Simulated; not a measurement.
CdSiAs₂ (I-42d, No. 122, 8 atoms in the cell; start mp-3078), treated with r²SCAN (PAW).

Run with plane-wave cutoff 560 eV, 8×8×8 k mesh, Fermi–Dirac smearing 0.01 eV, scalar-relativistic PAW data made under PBE.

Cell (relaxed at this level):

```cif
data_As4Cd2Si2
_chemical_formula_sum 'Cd2 Si2 As4'
_space_group_name_H-M_alt 'P 1'
_space_group_IT_number 1
_cell_length_a 6.88734
_cell_length_b 6.88734
_cell_length_c 6.88734
_cell_angle_alpha 129.136
_cell_angle_beta 129.136
_cell_angle_gamma 74.791
loop_
_space_group_symop_operation_xyz
  'x, y, z'
loop_
_atom_site_label
_atom_site_type_symbol
_atom_site_fract_x
_atom_site_fract_y
_atom_site_fract_z
_atom_site_occupancy
Cd1 Cd 0.75000 0.25000 0.50000 1
Cd2 Cd 0.00000 0.00000 0.00000 1
Si1 Si 0.25000 0.75000 0.50000 1
Si2 Si 0.50000 0.50000 0.00000 1
As1 As 0.58457 0.12500 0.95957 1
As2 As 0.87500 0.83457 0.45957 1
As3 As 0.16543 0.62500 0.04043 1
As4 As 0.37500 0.41543 0.54043 1
```

Problem. Estimate the band gap and bulk modulus that the calculation returns.

Solution. 
* **band gap**: 1.09 eV (on the SCF k mesh)
* **bulk modulus**: 68.3 GPa

Note: the relaxation could not lower the start's symmetry, so the cell can be a saddle point above a distorted one; the bulk modulus is −V dP/dV from two relaxed cells at ±2 % in volume.

Spin–orbit coupling is not included.

The computed numbers hold no vibrational or temperature effects.

A start named mp-… is a Materials Project structure, which need not be a measured phase.

The program is a code for electronic structure.
